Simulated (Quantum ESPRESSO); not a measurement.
Output of a Quantum ESPRESSO run (abridged):

```
     Message from routine setup:
     using ibrav=0 with symmetry is DISCOURAGED, use correct ibrav instead
     G-vector sticks info
     --------------------
     sticks:   dense  smooth     PW     G-vecs:    dense   smooth      PW
     Sum        6081    4867   1325               220159   157355   22393

     bravais-lattice index     =            0
     lattice parameter (alat)  =      19.9160  a.u.
     unit-cell volume          =    4606.5060 (a.u.)^3
     number of atoms/cell      =           16
     number of atomic types    =            2
     number of electrons       =       184.00
     number of Kohn-Sham states=          110
     kinetic-energy cutoff     =      40.0000  Ry
     charge density cutoff     =     200.0000  Ry
     scf convergence threshold =      1.0E-11
     mixing beta               =       0.7000
     number of iterations used =            8  plain     mixing
     Exchange-correlation= SLA  PW   PSX  PSC
                           (   1   4  10   8   0   0   0)

     crystal axes: (cart. coord. in units of alat)
               a(1) = (  -0.427931   0.427931   0.796084 )
               a(2) = (   0.427931  -0.427931   0.796084 )
               a(3) = (   0.427931   0.427931  -0.796084 )

     reciprocal axes: (cart. coord. in units 2 pi/alat)
               b(1) = (  0.000000  1.168413  0.628074 )
               b(2) = (  1.168413  0.000000  0.628074 )
               b(3) = (  1.168413  1.168413  0.000000 )

     ./ba_pbesol_v1.uspp.F.UPF
     Pseudo is Ultrasoft + core correction, Zval = 10.0
     Using radial grid of  907 points,  7 beta functions with:
     Q(r) pseudized with  6 coefficients,  rinner =    1.700   1.700   1.700
                                                       1.700   1.700   1.700
                                                       1.700

     ./sn_pbesol_v1.4.uspp.F.UPF
     Pseudo is Ultrasoft + core correction, Zval = 14.0
   [... lines left out ...]
        13        Sn     tau(  13) = (   0.5278956   0.0999647   0.0000000  )
        14        Sn     tau(  14) = (   0.3279663   0.0999647   0.7960843  )
        15        Sn     tau(  15) = (   0.0000000   0.0000000   0.3980422  )
        16        Sn     tau(  16) = (   0.0000000   0.0000000   1.1941265  )

     number of k points=     6  Marzari-Vanderbilt smearing, width (Ry)=  0.0073
                       cart. coord. in units 2pi/alat
        k(    1) = (   0.0000000   0.0000000   0.0000000), wk =   0.0740741
        k(    2) = (   0.3894710   0.3894710   0.0000000), wk =   0.2962963
        k(    3) = (   0.3894710   0.0000000   0.2093581), wk =   0.5925926
        k(    4) = (   0.7789419   0.3894710   0.2093581), wk =   0.5925926
        k(    5) = (  -0.0000000  -0.0000000   0.4187161), wk =   0.1481481
        k(    6) = (  -0.0000000   0.7789419  -0.0000000), wk =   0.2962963

     Dense  grid:   220159 G-vectors     FFT dimensions: (  90,  90,  90)

     Smooth grid:   157355 G-vectors     FFT dimensions: (  90,  90,  81)

     Initial potential from superposition of free atoms

     starting charge     177.8616, renormalised to     184.0000

     negative rho (up, down):  9.974E-01 0.000E+00
     Self-consistent Calculation

     iteration #  1     ecut=    40.00 Ry     beta= 0.70
     Davidson diagonalization with overlap
     ethr =  1.00E-02,  avg # of iterations =  2.0
     Minimization algorithm failed to find Fermi energy: reverting to bisection
     Possible cause: smearing is larger than the electronic band-gap.

     negative rho (up, down):  9.046E-01 0.000E+00

     total energy              =   -1655.07289534 Ry
     estimated scf accuracy    <       2.48401834 Ry

     iteration #  2     ecut=    40.00 Ry     beta= 0.70
     Davidson diagonalization with overlap
     ethr =  1.35E-03,  avg # of iterations =  3.3

     negative rho (up, down):  8.974E-01 0.000E+00

     total energy              =   -1654.45975427 Ry
     estimated scf accuracy    <       5.14117948 Ry

     iteration #  3     ecut=    40.00 Ry     beta= 0.70
     Davidson diagonalization with overlap
     ethr =  1.35E-03,  avg # of iterations =  3.3

     negative rho (up, down):  8.896E-01 0.000E+00

     total energy              =   -1655.42806023 Ry
     estimated scf accuracy    <       3.79489527 Ry

   [... 12 blocks of this kind left out ...]

     iteration # 16     ecut=    40.00 Ry     beta= 0.70
     Davidson diagonalization with overlap
     ethr =  2.31E-13,  avg # of iterations =  2.3

     negative rho (up, down):  8.889E-01 0.000E+00

     total energy              =   -1655.91774409 Ry
     estimated scf accuracy    <          2.6E-11 Ry

     iteration # 17     ecut=    40.00 Ry     beta= 0.70
     Davidson diagonalization with overlap
     ethr =  1.00E-13,  avg # of iterations =  3.7

     negative rho (up, down):  8.889E-01 0.000E+00
     End of self-consistent calculation

          k = 0.0000 0.0000 0.0000 ( 19639 PWs)   bands (ev):

   -20.5068 -20.4617 -20.4598 -20.4578 -20.4578 -20.4492 -20.4481 -20.4387
   -20.4367 -20.4367 -12.7906 -12.7897 -12.6958 -12.6958 -12.6947 -12.6934
   -12.6135 -12.6122 -12.6106 -12.6106 -12.5966 -12.5966 -12.5897 -12.5888
   -12.5869 -12.5862 -12.5825 -12.5825 -12.5677 -12.5677 -12.3510 -12.3507
   -12.3446 -12.3442 -12.3408 -12.3408 -12.3402 -12.3402 -12.3326 -12.3326
    -5.9717  -5.9714  -5.9553  -5.9553  -5.9458  -5.9433  -5.8357  -5.8257
    -5.8257  -5.8158  -5.7941  -5.7941  -5.7299  -5.6420  -5.6420  -5.6255
    -5.6254  -5.5626  -5.5555  -5.5555  -5.5433  -5.5433  -5.5398  -5.5162
    -5.4783  -5.4774  -5.4624  -5.4624  -5.4363  -5.4363   0.3589   0.5894
     1.7382   1.9167   2.3093   2.3093   5.7881   5.8246   5.9728   6.3999
     6.3999   6.4485   6.7250   6.7250   6.8227   7.2204   7.2204   7.2211
     7.3352   7.4581   7.4661   7.4661   7.5169   7.6867   8.3430   8.3430
     8.9242   8.9252   8.9312   9.0556   9.0556   9.1788   9.2212   9.4416
     9.4647   9.4647   9.6020   9.7251   9.8494   9.8494

          k = 0.3895 0.3895 0.0000 ( 19666 PWs)   bands (ev):

   -20.4927 -20.4707 -20.4703 -20.4662 -20.4579 -20.4484 -20.4477 -20.4370
   -20.4366 -20.4257 -12.7903 -12.7901 -12.6950 -12.6950 -12.6942 -12.6939
   -12.6139 -12.6136 -12.6107 -12.6107 -12.5967 -12.5966 -12.5901 -12.5899
   -12.5866 -12.5864 -12.5817 -12.5816 -12.5677 -12.5677 -12.3509 -12.3508
   -12.3444 -12.3443 -12.3408 -12.3407 -12.3403 -12.3401 -12.3327 -12.3326
    -6.0062  -5.9869  -5.9166  -5.9140  -5.8921  -5.8812  -5.8785  -5.8392
    -5.8273  -5.8257  -5.8013  -5.7569  -5.7211  -5.7113  -5.6655  -5.6335
    -5.6068  -5.5987  -5.5777  -5.5661  -5.5500  -5.5413  -5.5107  -5.5014
    -5.4891  -5.4736  -5.4714  -5.4616  -5.4490  -5.4286   0.5640   0.6409
     1.7678   1.8473   2.1112   2.1135   5.8432   5.8578   5.9978   6.0048
     6.1498   6.6575   6.8873   6.9130   6.9848   7.1266   7.1670   7.1852
     7.3818   7.5295   7.6806   7.8278   7.8586   8.1114   8.2105   8.4395
   [... lines left out ...]
     the Fermi energy is     7.7933 ev
!    total energy              =   -1655.91774409 Ry
   [... lines left out ...]
     atom    5 type  1   force =    -0.01010228   -0.01010228   -0.00715038
     atom    6 type  1   force =     0.01010228   -0.01010228   -0.00715038
     atom    7 type  1   force =     0.01010228   -0.01010228    0.00715038
     atom    8 type  1   force =    -0.01010228   -0.01010228    0.00715038
     atom    9 type  1   force =    -0.01010228    0.01010228    0.00715038
     atom   10 type  1   force =     0.01010228    0.01010228    0.00715038
     atom   11 type  2   force =    -0.00023031   -0.00023031   -0.00000000
     atom   12 type  2   force =     0.00023031   -0.00023031    0.00000000
     atom   13 type  2   force =     0.00023031    0.00023031   -0.00000000
     atom   14 type  2   force =    -0.00023031    0.00023031    0.00000000
     atom   15 type  2   force =     0.00000000    0.00000000    0.00000000
     atom   16 type  2   force =    -0.00000000   -0.00000000    0.00000000

     Total force =     0.045192     Total SCF correction =     0.000004

     negative rho (up, down):  8.889E-01 0.000E+00
          total   stress  (Ry/bohr**3)                   (kbar)     P=       -8.37
  -0.00006735   0.00000000   0.00000000           -9.91        0.00        0.00
   0.00000000  -0.00006735   0.00000000            0.00       -9.91        0.00
   0.00000000   0.00000000  -0.00003603            0.00        0.00       -5.30

   JOB DONE.
```

**Question.** Write an input that gives this output.

**Answer.** Other spellings and defaults could give the same log, and not every line can be read from it. The input that was run (DFT, PBEsol, plane waves, GBRV 1.5 ultrasoft (PBESOL) pseudopotentials):

```fortran
&control
   calculation = 'scf',
   prefix = 'pwscf',
   outdir = './out',
   pseudo_dir = './',
   tprnfor = .true.,
   tstress = .true.,
/
&system
   ibrav = 0,
   nat = 16,
   ntyp = 2,
   ecutwfc = 40,
   ecutrho = 200,
   occupations = 'smearing',
   smearing = 'marzari-vanderbilt',
   degauss = 0.0073499,
/
&electrons
   conv_thr = 1.0e-11,
/
ATOMIC_SPECIES
Ba   137.3270  ba_pbesol_v1.uspp.F.UPF
Sn   118.7100  sn_pbesol_v1.4.uspp.F.UPF
CELL_PARAMETERS angstrom
  -4.5100000000     4.5100000000     8.3900000000
   4.5100000000    -4.5100000000     8.3900000000
   4.5100000000     4.5100000000    -8.3900000000
ATOMIC_POSITIONS crystal
Ba    0.0000000000    0.0000000000    0.0000000000
Ba    0.5000000000    0.5000000000    0.0000000000
Ba    0.8138000000    0.3138000000    0.8324000000
Ba    0.3138000000    0.4814000000    0.5000000000
Ba    0.4814000000    0.9814000000    0.1676000000
Ba    0.9814000000    0.8138000000    0.5000000000
Ba    0.6862000000    0.5186000000    0.5000000000
Ba    0.1862000000    0.6862000000    0.1676000000
Ba    0.0186000000    0.1862000000    0.5000000000
Ba    0.5186000000    0.0186000000    0.8324000000
Sn    0.8832000000    0.3832000000    0.2664000000
Sn    0.3832000000    0.1168000000    0.5000000000
Sn    0.1168000000    0.6168000000    0.7336000000
Sn    0.6168000000    0.8832000000    0.5000000000
Sn    0.2500000000    0.2500000000    0.0000000000
Sn    0.7500000000    0.7500000000    0.0000000000
K_POINTS automatic
3 3 3  0 0 0
```

The starting cell comes from a database of published, mostly measured structures (it also holds non-ambient and calculated ones), without a prior relaxation at this level.
